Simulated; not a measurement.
# Molecules adsorbed on Si(111):H with two SH

Substrate model: Si(111) 1x1 surface, 6 top atoms, 3 bilayers, bottom bilayer H-capped and fixed, every top atom capped by H; cell 11.5 x 6.6 Å; two neighbouring H replaced by SH; about 7 Å thick over the host's atoms, 18 atoms held. These are PBE-D3(BJ) (plane waves to 420 eV, PAW) values and carry that method's errors. Energies are static, against the free molecule and the relaxed surface, one molecule a surface cell, each from one prepared geometry; negative means bound. Cells are small and meshes coarse, so shifts of a tenth of an eV are possible. Spin was allowed only where an open shell was expected (on metallic slabs mostly not); no spin-orbit coupling or Hubbard U.

```
molecule  D3 part (eV)  adsorption energy (eV)
--------  ------------  ----------------------
SiH4             -0.21                   -0.21
DMZ              -0.35                   -0.36
WF6              -0.30                   -0.29
TaF5             -0.40                   -0.64
B2H6             -0.25                       ?
```

Fit the adsorption energy against its dispersion part for the complete rows, predict the missing entry, and say how much of the binding the dispersion term explains on this surface.

Means: D3 part -0.315, adsorption energy -0.375 eV; sum of products of deviations 0.0406, sum of squared deviations of the D3 part 0.0197; slope 2.06, intercept 0.27 eV, scatter 0.07 eV (root mean square). Prediction: 2.06 x (-0.25) + (0.27) = -0.24 eV; computed: -0.27 eV, a miss of 0.03 eV. The line accounts for 80 % of the variance of the fitted rows, which is not dispersion's share of the binding. For SiH4, DMZ and WF6 the D3 part is practically the whole adsorption energy. TaF5 also forms a Ta-S bond to the surface, and this one row pulls the slope well above 1, so the line is no general law for this surface.

Here DMZ is dimethylzinc; TaF5 is the monomer.
